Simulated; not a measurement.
For C (R-3m, No. 166, 4 atoms in the cell; start mp-569304; a hypothetical cell of AB-stacked graphene bilayers with wide empty gaps between them), r²SCAN (plane waves, PAW) gives:

* **lattice constant a**: 2.456 Å
* **cohesive energy**: 7.60 eV/atom

Task: What does HSE06 (plane waves, PAW) give for the same quantities?

Result: 
- lattice constant a: 2.450 Å (falls by 0.2 %)
- cohesive energy: 7.70 eV/atom (goes up by 0.10 eV/atom)

Changes are worked out from the printed values.

Each level is at its own relaxed cell. Neither run has a dispersion correction, so the layers hardly bind: the c axis and the volume depend on the start and say little about the level.

Caveats: the relaxation could not lower the start's symmetry, so the cell can be a saddle point above a distorted one (r²SCAN, HSE06). The program's density-functional and Hartree–Fock values are scalar-relativistic unless marked +SOC, with PAW data made under PBE.

A start named mp-… is a Materials Project structure, which need not be a measured phase.
